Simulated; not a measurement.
Worked example: relaxation of cell and atoms of MgCrSi2O6 (P1, 20 atoms in the cell).

Computed with PBEsol+U, default PAW files made with PBE (plane waves).

```yaml
crystal:
  lattice:
    - [4.99125, -4.52279, 0.00000]
    - [4.99125, 4.52279, 0.00000]
    - [-1.91995, 0.00000, 5.03751]
  atoms:
    - { symbol: Mg, position: [0.39631, 0.59691, 0.49867] }
    - { symbol: Mg, position: [0.59370, 0.40634, 0.99418] }
    - { symbol: Cr, position: [0.23407, 0.77208, 0.99802], spin: 3.0 }
    - { symbol: Cr, position: [0.76978, 0.23207, 0.49996], spin: 3.0 }
    - { symbol: Si, position: [0.88906, 0.70067, 0.52712] }
    - { symbol: Si, position: [0.29114, 0.11483, 0.46900] }
    - { symbol: Si, position: [0.11424, 0.29575, 0.97594] }
    - { symbol: Si, position: [0.70541, 0.88672, 0.02822] }
    - { symbol: O, position: [0.14986, 0.14457, 0.18639] }
    - { symbol: O, position: [0.85766, 0.85219, 0.81294] }
    - { symbol: O, position: [0.85101, 0.85654, 0.31247] }
    - { symbol: O, position: [0.14316, 0.14591, 0.68405] }
    - { symbol: O, position: [0.70891, 0.53235, 0.40685] }
    - { symbol: O, position: [0.46747, 0.29475, 0.60190] }
    - { symbol: O, position: [0.29225, 0.46697, 0.10326] }
    - { symbol: O, position: [0.53453, 0.70318, 0.89799] }
    - { symbol: O, position: [0.12203, 0.62289, 0.59602] }
    - { symbol: O, position: [0.37470, 0.87619, 0.39777] }
    - { symbol: O, position: [0.87837, 0.37197, 0.90869] }
    - { symbol: O, position: [0.62806, 0.12535, 0.10056] }
```
(The spins are starting values, not results.)

Reference input (self-consistent single point, DFT, PBEsol+U, plane waves, default PAW files made with PBE): basis.ecutwfc = 420 eV; kpoints.mp_grid.grid = 3 3 4; kpoints.mp_grid.shift = 0.5 0.5 0.5; hamiltonian.xc = pbesol; hamiltonian.pseudopotentials = {kind: paw} (the program's default PAW files); hamiltonian.hubbard.sites = [{species: Cr, l: d, u_eff: 3.7}] eV; magnetization.spin_polarized = true; scf.occupations.method = gaussian; scf.occupations.width = 0.01 eV. This run's input differs from it in these lines:

Input:
```diff
@@ -28,3 +28,3 @@
 basis:
-  ecutwfc: 420.0
+  ecutwfc: 250.0
 kpoints:
@@ -39,2 +39,4 @@
   occupations: { method: gaussian, width: 0.01 }
+relax:
+  cell: {}
 output:
```

Output, abridged:

```
   [... SCF lines of the steps left out ...]
relax step   1: F+E_penalty+E_count = -19729.27742791 eV  Δ(F+E_penalty+E_count) = +0.000e0 eV  max|allowed force component| = 1.789e0 eV/Å  Δτ_max = 0.0000 Å  P = -3.480 GPa  Ω = 227.438 Å³  (28 SCF iters, dr2 threshold 1.00e-7 eV, accepted)
relax step   2: F+E_penalty+E_count = -19731.84048588 eV  Δ(F+E_penalty+E_count) = -2.563e0 eV  max|allowed force component| = 1.228e0 eV/Å  Δτ_max = 0.0511 Å  P = +4.710 GPa  Ω = 223.065 Å³  energy of the carried Pulay correction = +2.374e0 eV  (7 [...]
   [... lines left out ...]
relax step  63: F+E_penalty+E_count = -19729.72819949 eV  Δ(F+E_penalty+E_count) = -1.131e-2 eV  max|allowed force component| = 2.158e-3 eV/Å  Δτ_max = 0.0004 Å  P = -0.008 GPa  Ω = 216.608 Å³  energy of the carried Pulay correction = +1.131e-2 eV  [...]
relax step  64: F+E_penalty+E_count = -19729.71115602 eV  Δ(F+E_penalty+E_count) = +1.704e-2 eV  max|allowed force component| = 1.739e-3 eV/Å  Δτ_max = 0.0000 Å  P = -0.010 GPa  Ω = 216.608 Å³  stress off target by 3.88e-2 GPa  SCF on the basis [...]
basis re-selected at this cell: Δ(F+E_penalty+E_count) = +1.704e-2 eV, ΔP = -0.002 GPa vs the last step
Magnetization: 0.0000 μB (68.0000 up, 68.0000 down)
Absolute magnetization: 8.1933 μB (∫|ρ↑−ρ↓|, with the PAW one-centre terms)
Spin contamination: 4.0315 ħ² per cell (⟨S²⟩ above its minimum at these occupations)
Per-site moments (μB) at R_I (Å): [(0.0005176188502186876, 0.8490096696730067), (-0.0005176202315100975, 0.8490099712311172), (3.0920065926137834, 0.8230215341461148), (-3.0920034147955437, 0.8230203669248919), (-9.485521073343839e-5, [...]
Free energy (F): -19729.711156 eV
Internal energy: -19729.711156 eV  (E = F + TS)
E sigma→0 (E₀):  -19729.711156 eV
   [... lines left out ...]
Fermi energy:    8.879456 eV
  cell:  # Å, volume = 216.6077 Å³
Crystal: 20 atoms, lattice volume = 216.608 Å³
preconditioner: auto → Resta (q_TF=auto, 2.525 Å⁻¹)
spin=Collinear: Resta preconditioning applied to the charge; magnetization (m = ρ↑ − ρ↓) channel mixes plain (no charge-response kernel on spin).
spin-set hold released at iteration 7 (site moments contracting)
Absolute magnetization: 8.1933 μB (∫|ρ↑−ρ↓|, with the PAW one-centre terms)
Free energy (F): -19729.711156 eV
Fermi energy:    8.879456 eV
  cell:  # Å, volume = 216.6077 Å³
   [... lines left out ...]
    - { symbol: O, position: [0.12662886011001956, 0.625676581711835, 0.6154286686319095] }
    - { symbol: O, position: [0.37432320503189853, 0.873373631757674, 0.38457049067493815] }
    - { symbol: O, position: [0.8735452564824553, 0.374149236823038, 0.8845702758441228] }
    - { symbol: O, position: [0.6258508711063215, 0.12645228571444478, 0.11542837514833179] }
```

The run converged. 

Summary of the result:
```
Quantity                                                                                                          Value
------------------------------------------------  ---------------------------------------------------------------------
Free energy E − TS (on the zero of these files)                                                          -19729.7112 eV
Top of the valence band (on the code's own zero)                                                                7.52 eV
Gap on the k-point mesh                                                                                         2.72 eV
Pressure                                                                                                      -0.01 GPa
Largest force (vector length)                                                                                0.002 eV/Å
Size of the cell's spin moment                                                                                  0.00 μB
Hubbard energy                                                                                                 1.923 eV
Final cell                                        a = 6.5917 Å, b = 6.5918 Å, c = 5.3152 Å, α = β = 104.40°, γ = 85.14°
Final volume per atom                                                                                          10.83 Å³
Relaxation steps                                                                                                     65
```

The starting cell comes from a database of computed structures (which also holds hypothetical and non-ambient phases and stackings), without a prior relaxation at this level. Its atoms were displaced at random from the sites of space group no. 15. The magnetic order is the one reached from the typed start; others were not searched systematically. With U or open f shells several self-consistent states can exist. The run started ferromagnetic, with both Cr moments up, but left that order and ended antiferromagnetic, with the two Cr moments opposed (about 3.09 and -3.09 μB). The program's pressure includes its estimate of the finite-basis (Pulay) stress. Without the estimate this run gives -89.39 GPa. The cutoff of 250 eV lies far below the default of 420 eV, so the energy is not converged with the basis, and the cell and gap should be checked at a higher cutoff. The shifted mesh does not hold Γ, so a gap read on it misses any band edge there.

These are the values that this program gave, and no reference: magnets with a U can end in a higher state.

Cost on one core of a shared machine: roughly 20 min.
